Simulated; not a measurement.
PBE against PBEsol: AlN, biaxial strain −0.95 %, plane normal [001], relaxed out of plane

Take AlN in the rock salt structure (space group Fm-3m, No. 225; a = 4.0706 Å; a model cell, its experimental status unchecked) as the base. Axes: x, y, z lie along the cube axes.

(Cell as relaxed with PBE.)

Levels (PAW): PBE (420 eV, spin-orbit coupling left out); PBEsol (420 eV, no spin-orbit coupling).

Each level relaxes its own structure.

```tsv
base	PBE	PBEsol
volume per atom	8.43 Å³	8.27 Å³
lattice parameter a	407.1 pm	404.5 pm
band gap	4.44 eV	4.55 eV
```

Modification: compressive biaxial strain of 0.95 % in the plane normal to [001], as in epitaxy on a mismatched substrate; the out-of-plane cell vector and the atoms relax.

| quantity | PBE | PBEsol |
|---|---|---|
| band gap | 4.41 eV | 4.53 eV |
| smallest direct gap | 5.46 eV | 5.72 eV |
| valence-band top at Γ (three highest levels, from the VBM) | 0.00, -0.12, -0.12 eV | 0.00, -0.12, -0.12 eV |
| volume per atom | 8.34 Å³ | 8.18 Å³ |

PBE's band gap lies 0.12 eV below PBEsol's; PBE's smallest direct gap lies 0.26 eV below PBEsol's; PBE's volume per atom lies 0.16 Å³ above PBEsol's (1.9 %); the two agree on the valence-band top at Γ. Neither level is exact; PBEsol is the comparison here, not a measurement.

Whether these cells are dynamically stable was not tested. The base started in Pnma and relaxed to Fm-3m at this level. This is not the structure that AlN has at room temperature and ambient pressure.
